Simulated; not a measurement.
The complex Ru vacancy + Ag on the Ru site in hcp Ru (the Ru site; Ru 2.72 Å away) and its isolated parts, neutral cells.

Computed with PBE, PAW (plane waves to 420 eV). Cell and caveats: 48-site cell; 4×4×4 shifted k-points; not converged in cell size; the relaxation kept the symmetry of the starting site; flagged in the runs: for some of the defects a host that isn't quite at rest in this cell.

| defect | charge | E_f, elements as references (eV) |
|---|---|---|
| Ru vacancy | 0 | 2.78 |
| Ag on the Ru site | 0 | 1.86 |
| Ru vacancy + Ag on the Ru site | 0 | 4.19 |

Binding energy, the parts less the complex: 2.78 + 1.86 − (4.19) = 0.45 eV, bound.
